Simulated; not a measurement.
Start from GeO$_{2}$ in the rutile structure (space group P4_2/mnm, No. 136; a = 4.411 Å, c = 2.870 Å). Axes: x, y, z lie along a, b, c of the conventional cell.

Calculations: DFT with r2SCAN, PAW potentials and a 500 eV plane-wave cutoff, spin-orbit coupling left out.

Strains are applied to the cell and any free atomic positions relax; under biaxial strain the out-of-plane vector relaxes too.

One change was made to it. Results:

The band gap rises by 0.565 eV, from 2.51 eV to 3.08 eV; the valence-band top at Γ (three highest levels, from the VBM) becomes 0.00, -0.89, -0.89 eV (base: 0.00, -0.82, -0.82 eV); the gap character remains direct at Γ.

### Question
What was done to the base?
A) strain tensor (xx, yy, zz, yz, xz, xy) = (−1.45, +0.60, −0.86, −1.68, −1.45, +0.39) %
B) uniaxial strain ε_xx = +2.49 %
C) uniaxial strain ε_zz = −2.95 %
D) biaxial strain −0.37 %, plane normal [001], relaxed out of plane

### Answer
C, uniaxial strain ε_zz = −2.95 %. For comparison, the band gap in the other runs: biaxial strain −0.37 %, plane normal [001], relaxed out of plane gives 2.55 eV; strain tensor (xx, yy, zz, yz, xz, xy) = (−1.45, +0.60, −0.86, −1.68, −1.45, +0.39) % gives 2.77 eV; uniaxial strain ε_xx = +2.49 % gives 2.27 eV.

Stability against distortions was not tested. k-point labels follow each cell's own Brillouin zone.
